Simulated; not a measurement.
A run: Nb with a change (biaxial strain −1.00 %, plane normal [001], relaxed out of plane); PBE, PAW, 420 eV (scalar-relativistic without spin-orbit coupling).

Input:

Input:
```yaml
crystal:
  lattice:
    - [3.2783580376, 0, 0]
    - [0, 3.2783580376, 0]
    - [1.6391790188, -1.6391790188, 1.6640150645]
  atoms:
    - { symbol: Nb, position: [0, 0, 0] }
basis: { ecutwfc: 420, ecutrho_ratio: 4, xc_grid: 2, fft_grid_basis: typed }
kpoints: { mp_grid: { grid: [28, 28, 28] } }
hamiltonian:
  xc: pbe
  dispersion: none
  pseudopotentials: { kind: paw }
scf: { occupations: { method: fermi_dirac, width: 0.1 } }
relax: { f_tol: 0.005, max_steps: 50, cell: { stress_tol: 0.01, fix: [a, b, gamma] } }
output: { forces: true, stress: true }
checkpoint: { write: state.ck, write_every: 1000 }
```

Output (explanatory and most iteration lines left out):

```
Relaxation: its limit of steps is 50 (relax.max_steps)
Pseudopotential: Nb, paw, valence charge 13
Crystal: 1 atoms, lattice volume = 17.884 Å³
Basis set: ecut = 420 eV, 369 PW (Γ), exchange–correlation on 48×48×40 points (8 copies of the dense FFT grid, shifted against one another)
Bands: 11, of which v1, the nominal top of the filled ones, is band 7 counted from 1 (6 counted from 0)
Symmetry: 16 space group operations
Space group: I4/mmm (ITA 139), of the structure as read, at distance tolerance 2.6e-5 Å
k-points: 1639 of 21952
Functional: x = pbe(κ = 0.804, μ = 0.2195149727645171), c = pbe(β = 0.06672455060314922)
SCF iter   1: F=—  HF=-4552.305598 eV  |F-HF|=—  |Δ(HF+E_count)|=         —  Δρ=3.61e-3  dr2=1.73e-3  ethr=1.77e-3  ⟨swp⟩=5.0  Hψ=104959  notcnv=0
SCF iter   2: F=—  HF=-4552.305302 eV  |F-HF|=—  |Δ(HF+E_count)|=   2.96e-4  Δρ=1.46e-3  dr2=1.77e-4  ethr=1.33e-5  ⟨swp⟩=2.2  Hψ=38083  notcnv=0
SCF 1 converged in 6 iterations: F = -4552.305318 eV  dr2 = 2.08e-11
relax step   1: F+E_penalty+E_count = -4552.30531790 eV  Δ(F+E_penalty+E_count) = +0.000e0 eV  max|allowed force component| = 0.000e0 eV/Å  Δτ_max = 0.0000 Å  P = +2.637 GPa  Ω = 17.884 Å³  fix = [a, b, gamma]  reactions: a +3.233, b +3.233 GPa  (6 SCF iters, dr2 threshold 1.00e-7 eV, accepted)
[... steps on the carried basis left out ...]
relax step   4: F+E_penalty+E_count = -4552.30576003 eV  Δ(F+E_penalty+E_count) = -6.467e-7 eV  max|allowed force component| = 0.000e0 eV/Å  Δτ_max = 0.0000 Å  P = +1.636 GPa  Ω = 17.987 Å³  energy of the carried Pulay correction = -1.945e-5 eV  fix = [a, b, gamma]  reactions: a +2.454, b +2.454 GPa  (2 SCF iters, dr2 threshold 2.48e-9 eV, accepted)
Crystal: 1 atoms, lattice volume = 17.987 Å³
SCF iter   1: F=—  HF=-4552.305780 eV  |F-HF|=—  |Δ(HF+E_count)|=         —  Δρ=2.99e-5  dr2=8.50e-9  ethr=2.12e-8  ⟨swp⟩=3.1  Hψ=158424  notcnv=0
SCF iter   2: F=—  HF=-4552.305780 eV  |F-HF|=—  |Δ(HF+E_count)|=   3.61e-8  Δρ=1.49e-5  dr2=2.11e-9  ethr=6.53e-11  ⟨swp⟩=2.1  Hψ=22641  notcnv=0
SCF 5 converged in 5 iterations: F = -4552.305780 eV  dr2 = 7.41e-15
SCF converged after 5 iterations
Free energy (F): -4552.305780 eV
Internal energy: -4552.257414 eV  (E = F + TS)
E sigma→0 (E₀):  -4552.281597 eV
Entropy (-TS):   -0.048365 eV (-48.365 meV/atom)
Fermi energy:    17.826253 eV
--- Forces (eV/Å), atoms counted from 1 ---
  atom   1  Nb    -0.00000000     0.00000000     0.00000000
--- Stress (GPa, compression-positive) ---
        2.454285       0.000000       0.000000
        0.000000       2.454285       0.000000
        0.000000       0.000000      -0.000061
  P = ⅓ Tr σ = 1.6362 GPa (16.362 kbar)
--- Relaxed structure (4 steps of the walk, 3 accepted, 1 SCFs on fresh bases) ---
  cell:  # Å, volume = 17.9872 Å³
    - [3.2783580376, 0.0, 0.0]
    - [0.0, 3.2783580376, 0.0]
    - [1.6391790188, -1.6391790188, 1.6735982603543078]
  atoms:
    - { symbol: Nb, position: [0.0, 0.0, 0.0] }
```

Whether these cells are dynamically stable was not tested. All final runs are without spin polarisation. The cell was made from Nb in the bcc (W type) structure (space group Im-3m, No. 229) by this change: biaxial strain −1.00 %, plane normal [001], relaxed out of plane.
